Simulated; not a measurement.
## Predicting one run from its neighbours: the energy against the vacuum, a (001) slab of Zn (cut from a parent of space group no. 194; 4 atoms in the cell)

```
CELL_PARAMETERS angstrom
      2.67330     0.00000     0.00000
     -1.33665     2.31515     0.00000
      0.00000     0.00000    37.46212
ATOMIC_POSITIONS crystal
  Zn 0.66667 0.33333 0.46680
  Zn 0.33333 0.66667 0.40040
  Zn 0.66667 0.33333 0.59960
  Zn 0.33333 0.66667 0.53320
```

Computed with PBE (plane waves, PAW).

Base settings: basis.ecutwfc = 30.9 Ry; kpoints.mp_grid.grid = 13 13 1; hamiltonian.xc = pbe; hamiltonian.pseudopotentials = {kind: paw} (the program's default PAW files); scf.occupations.method = gaussian; scf.occupations.width = 0.0073 Ry.

The last step of the ladder, which sets the zero, is vacuum between outermost atoms (Å) = 30.0.

The starting cell has typed, rounded lattice constants, without a prior relaxation at this level. The slab is cut from that crystal, and its faces are unrelaxed. Its lattice was rescaled by up to half a per cent.

The differences are negative here: closer images bind.

An empirical form: the interaction of two facing surfaces decays exponentially with the gap, by the tails of the wave functions or, on ionic faces, by the in-plane pattern of charges: ln|ΔF| = a + b·d. One k-point is taken across the vacuum.

| vacuum (Å) | size of F less the last step's (meV/atom) | ln of it |
|---|---|---|
| 3.0 | 53.53 | 3.980 |
| 4.0 | ? | ? |
| 5.0 | 9.70 | 2.272 |
| 6.0 | 4.32 | 1.463 |
| 7.0 | 1.73 | 0.548 |

Question: Fit the line to the 4 rows given and predict the withheld one.

Answer: Means: x̄ = 5.2500, ȳ = 2.0657. Σ(x − x̄)(y − ȳ) = -7.467 and Σ(x − x̄)² = 8.750, so b = -0.8533 and a = ȳ − b·x̄ = 6.5455; the decay length is 1.17 Å. The largest residual of the fitted rows is 0.037. At x = 4.0 the line gives 3.132, that is 22.9 meV/atom. The run gave 23.38 meV/atom, a miss of 0.48 meV/atom (2 %). The table is a window of a longer ladder. The rows were chosen because the form fits them, the withheld one included, so this shows the method and is no test of the form.

Left out of this page: 7 runs of the series outside the window shown, repeating another row's setting, or not comparable.

Keys are those of the program.
